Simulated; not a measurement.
Consider this model of hydrogenated molten silicon nitride (Si₃₀N₄₀H). The frame is taken from the liquid, at a set temperature of 3300 K (mean kinetic temperature of the stretch 3561 K), run with the CHGNet potential and a short-range wall. N atoms were pushed apart under 1.9 Å during the dynamics, to hinder bonds among them. The volume is set by the preparation, not predicted. It is a model cell: composition and starting density were chosen by hand, and all elements were melted together. Formal charges leave 1 electron over. Levels lie close to the Fermi energy in this frame, and no moments were tried. The stretch lasted under a few ps.

```yaml
crystal:
  lattice:
    - [9.26194, 0.00000, 0.00000]
    - [0.00000, 9.26194, 0.00000]
    - [0.00000, 0.00000, 9.26194]
  atoms:
    - { symbol: Si, position: [0.15755, 0.15262, 0.43095] }
    - { symbol: Si, position: [0.54962, 0.31074, 0.81355] }
    - { symbol: Si, position: [0.32244, 0.72961, 0.52183] }
    - { symbol: Si, position: [0.90093, 0.66156, 0.34191] }
    - { symbol: Si, position: [0.67427, 0.22808, 0.10624] }
    - { symbol: Si, position: [0.36047, 0.81158, 0.03017] }
    - { symbol: Si, position: [0.20602, 0.27412, 0.85476] }
    - { symbol: Si, position: [0.10958, 0.86751, 0.07523] }
    - { symbol: Si, position: [0.60503, 0.22806, 0.34925] }
    - { symbol: Si, position: [0.45344, 0.03529, 0.49899] }
    - { symbol: Si, position: [0.39473, 0.43852, 0.96044] }
    - { symbol: Si, position: [0.62497, 0.52326, 0.08623] }
    - { symbol: Si, position: [0.88949, 0.28496, 0.30448] }
    - { symbol: Si, position: [0.62650, 0.92182, 0.25348] }
    - { symbol: Si, position: [0.09462, 0.19068, 0.09931] }
    - { symbol: Si, position: [0.86424, 0.03981, 0.05298] }
    - { symbol: Si, position: [0.62514, 0.58497, 0.60847] }
    - { symbol: Si, position: [0.07522, 0.48894, 0.55276] }
    - { symbol: Si, position: [0.94846, 0.06583, 0.70842] }
    - { symbol: Si, position: [0.19321, 0.96324, 0.69223] }
    - { symbol: Si, position: [0.91589, 0.75715, 0.76342] }
    - { symbol: Si, position: [0.81656, 0.74427, 0.05688] }
    - { symbol: Si, position: [0.19873, 0.65770, 0.81020] }
    - { symbol: Si, position: [0.75134, 0.92082, 0.54802] }
    - { symbol: Si, position: [0.48182, 0.10579, 0.00124] }
    - { symbol: Si, position: [0.82244, 0.28625, 0.60300] }
    - { symbol: Si, position: [0.23809, 0.85917, 0.29089] }
    - { symbol: Si, position: [0.99620, 0.46241, 0.85985] }
    - { symbol: Si, position: [0.37234, 0.38095, 0.53634] }
    - { symbol: Si, position: [0.62485, 0.78031, 0.85184] }
    - { symbol: N, position: [0.45085, 0.57241, 0.55117] }
    - { symbol: N, position: [0.51203, 0.35282, 0.08445] }
    - { symbol: N, position: [0.65341, 0.37475, 0.68892] }
    - { symbol: N, position: [0.17173, 0.72435, 0.39945] }
    - { symbol: N, position: [0.68334, 0.72766, 0.70461] }
    - { symbol: N, position: [0.78961, 0.08129, 0.64839] }
    - { symbol: N, position: [0.61023, 0.93037, 0.45146] }
    - { symbol: N, position: [0.25433, 0.00595, 0.41577] }
    - { symbol: N, position: [0.75525, 0.28894, 0.41575] }
    - { symbol: N, position: [0.81312, 0.85223, 0.89152] }
    - { symbol: N, position: [0.19068, 0.34574, 0.50110] }
    - { symbol: N, position: [0.17239, 0.39682, 0.98016] }
    - { symbol: N, position: [0.42781, 0.82932, 0.20621] }
    - { symbol: N, position: [0.93974, 0.39864, 0.66502] }
    - { symbol: N, position: [0.48602, 0.94059, 0.90812] }
    - { symbol: N, position: [0.45203, 0.21619, 0.48248] }
    - { symbol: N, position: [0.83006, 0.21429, 0.13496] }
    - { symbol: N, position: [0.05440, 0.17230, 0.82451] }
    - { symbol: N, position: [0.96818, 0.73322, 0.15142] }
    - { symbol: N, position: [0.73955, 0.69320, 0.26149] }
    - { symbol: N, position: [0.29853, 0.13176, 0.95552] }
    - { symbol: N, position: [0.35590, 0.61685, 0.92822] }
    - { symbol: N, position: [0.22355, 0.86494, 0.91834] }
    - { symbol: N, position: [0.17798, 0.63084, 0.62429] }
    - { symbol: N, position: [0.60690, 0.18269, 0.91711] }
    - { symbol: N, position: [0.55384, 0.08529, 0.21661] }
    - { symbol: N, position: [0.75054, 0.93259, 0.14714] }
    - { symbol: N, position: [0.04097, 0.02361, 0.07868] }
    - { symbol: N, position: [0.34517, 0.92881, 0.64500] }
    - { symbol: N, position: [0.36397, 0.32802, 0.77296] }
    - { symbol: N, position: [0.21734, 0.50590, 0.27842] }
    - { symbol: N, position: [0.97913, 0.48001, 0.38330] }
    - { symbol: N, position: [0.99151, 0.16539, 0.53805] }
    - { symbol: N, position: [0.03282, 0.64791, 0.88344] }
    - { symbol: N, position: [0.08460, 0.24728, 0.26394] }
    - { symbol: N, position: [0.31739, 0.47666, 0.34962] }
    - { symbol: N, position: [0.66631, 0.55199, 0.27429] }
    - { symbol: N, position: [0.01948, 0.90234, 0.70038] }
    - { symbol: N, position: [0.66819, 0.66179, 0.98902] }
    - { symbol: N, position: [0.86113, 0.73870, 0.52078] }
    - { symbol: H, position: [0.70652, 0.45859, 0.32230] }
```

Method: PBE, scalar-relativistic without spin-orbit coupling (plane waves to 420 eV, PAW). Sampling: the zone centre alone; Fermi-Dirac width 0.1 eV; no spin polarisation, though the count of electrons is odd. One k-point is coarse where levels lie close to the Fermi energy, as here: forces can move by some tenths of an eV/Å on a denser mesh.

**Question.** What static pressure (without the ions' kinetic part) does the frame have on this sampling and cutoff?

**Answer.** 71.6 kbar

**Question.** Predict the force on each atom.

**Answer.** 
| atom | Fx | Fy | Fz |
|---|---|---|---|
| Si1 | -5.17 | 6.15 | 0.67 |
| Si2 | -0.95 | 1.32 | -1.66 |
| Si3 | -2.18 | -1.95 | 0.18 |
| Si4 | 3.95 | -0.15 | 0.99 |
| Si5 | -12.59 | 3.34 | -2.31 |
| Si6 | 4.14 | 0.40 | -2.17 |
| Si7 | 1.01 | -6.08 | -0.10 |
| Si8 | 0.32 | -5.26 | 0.66 |
| Si9 | -5.14 | -0.06 | -1.84 |
| Si10 | -4.39 | -2.85 | 1.09 |
| Si11 | -3.19 | 0.17 | -0.42 |
| Si12 | -0.42 | -3.73 | 3.54 |
| Si13 | 7.71 | 1.85 | -0.78 |
| Si14 | -6.99 | -4.17 | 3.51 |
| Si15 | 4.27 | 1.87 | -3.84 |
| Si16 | -1.98 | -1.30 | -1.10 |
| Si17 | 0.58 | -2.57 | -0.70 |
| Si18 | -1.99 | -2.96 | -2.17 |
| Si19 | 5.65 | 3.65 | 0.17 |
| Si20 | -5.65 | 2.04 | 4.91 |
| Si21 | 0.23 | 0.29 | -1.30 |
| Si22 | -0.91 | 3.26 | 3.09 |
| Si23 | 2.70 | 1.29 | 2.08 |
| Si24 | 4.48 | -1.95 | 2.90 |
| Si25 | -7.41 | -6.23 | 0.54 |
| Si26 | -2.51 | -2.48 | -1.22 |
| Si27 | 1.96 | -0.85 | -0.13 |
| Si28 | -2.26 | -2.05 | 1.17 |
| Si29 | -1.19 | 0.85 | 1.15 |
| Si30 | -2.37 | 6.39 | 6.98 |
| N31 | 0.17 | -0.45 | 0.64 |
| N32 | -0.06 | 4.34 | 0.81 |
| N33 | 2.26 | 1.98 | -2.78 |
| N34 | 1.89 | 2.15 | -1.04 |
| N35 | 0.09 | -1.43 | -4.95 |
| N36 | -6.95 | -0.85 | -0.61 |
| N37 | -4.61 | 1.64 | -2.94 |
| N38 | 2.49 | 0.12 | -1.98 |
| N39 | -0.32 | -0.13 | 4.26 |
| N40 | 1.00 | 0.20 | 1.08 |
| N41 | 2.99 | -1.44 | 3.25 |
| N42 | -1.38 | 1.02 | 0.77 |
| N43 | -0.53 | 0.24 | -0.01 |
| N44 | 4.12 | 6.34 | 3.17 |
| N45 | 1.94 | -5.46 | 1.59 |
| N46 | 2.98 | 1.23 | -0.95 |
| N47 | 11.16 | -0.46 | 1.71 |
| N48 | -0.74 | -0.35 | -0.47 |
| N49 | 3.28 | 0.61 | 0.45 |
| N50 | -1.78 | -1.33 | -0.21 |
| N51 | -0.18 | 1.90 | 2.93 |
| N52 | -0.19 | 2.01 | -0.25 |
| N53 | -2.89 | -2.32 | -0.98 |
| N54 | 1.17 | -0.36 | 3.19 |
| N55 | 6.56 | 0.34 | 0.17 |
| N56 | -0.60 | 3.73 | -0.69 |
| N57 | 6.29 | -1.00 | -4.92 |
| N58 | -3.14 | 1.39 | 0.33 |
| N59 | 8.45 | -2.26 | -3.46 |
| N60 | 1.44 | 1.38 | -2.00 |
| N61 | 4.99 | -0.32 | 0.89 |
| N62 | -2.68 | 2.46 | -0.46 |
| N63 | 2.06 | -2.13 | -1.81 |
| N64 | -2.70 | -0.29 | -2.50 |
| N65 | -1.00 | -1.19 | 2.66 |
| N66 | -3.37 | -0.12 | -4.86 |
| N67 | -1.50 | 0.68 | -3.14 |
| N68 | 1.33 | -1.85 | -0.04 |
| N69 | -1.41 | -0.76 | -0.86 |
| N70 | -0.66 | 1.42 | -0.26 |
| H71 | 0.33 | 1.10 | 0.41 |
(forces in eV/Å)
